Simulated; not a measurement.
## How far a parabola holds: energy against volume of cubic perovskite PbTiO3 (cubic high-temperature phase)

System: cubic perovskite PbTiO3 (cubic high-temperature phase). Method: PBE (PAW). Numerical settings: plane-wave cutoff 520 eV, 8×8×8 k mesh, Fermi–Dirac smearing 0.01 eV, no spin polarisation, scalar-relativistic PAW data made under PBE. The cell has no free parameter but its volume, all volumes share cutoff and mesh, and the runs aren't spin-polarised. Energies are free energies at the run's smearing, counted from the lowest row; static lattice.

```csv
V (Å³/atom),E (meV/atom)
11.732,?
11.982,11.61
12.232,2.80
12.481,0.00
12.731,2.60
12.981,10.03
```

Fit E of the 5 rows that show it with a parabola. With u = V - 12.48, the rows have u = -0.49800, -0.24800, 0.00100, 0.25100, 0.50100. Least squares gives E = 0.002 - 1.476·u + 43.367·u². Residuals (row less fit): 0.118, -0.235, -0.001, 0.236, -0.118; standard error 0.264 (degrees of freedom: 2). The fitted curve has its minimum at V = 12.5, where E = -0.01. Its curvature is d²E/dV² = 2 × 43.367 meV/Å⁶, so B = V0·d²E/dV² × 0.1602 = 174 GPa.

Q: Estimate the missing E (V = 11.732); what did the run itself give?

A: u = -0.74800, so E = 0.002 - 1.476 × (-0.74800) + 43.367 × (-0.74800)² = 25.370 meV/atom. The calculation gives 27.15 meV/atom, 1.780 meV/atom above the prediction (6.6 % of the range of E once this row is included). The row lies outside the fitted rows, so this is an extrapolation. From the scatter of the fitted rows alone, a prediction at this place has a standard error of 0.624 meV/atom, so the miss is 2.9 times that.

The residuals are curvature that a parabola lacks, not noise. A solid that stiffens under compression and softens on expansion lies above the parabola at the compressed end and under it at the expanded end, as this row does. A third-order Birch-Murnaghan fit to the whole scan has B0 = 173 GPa. Only scans are tabulated whose curvature falls smoothly with volume, and where the parabola meets the shown rows within 5 % of their range and misses the end by 0.1 meV or more.

Note: the atoms were held at their ideal cubic sites, so the static cell is a saddle point above the tetragonal ferroelectric phase.

Spin–orbit coupling is not included; it can shift volumes and moduli of such heavy elements.
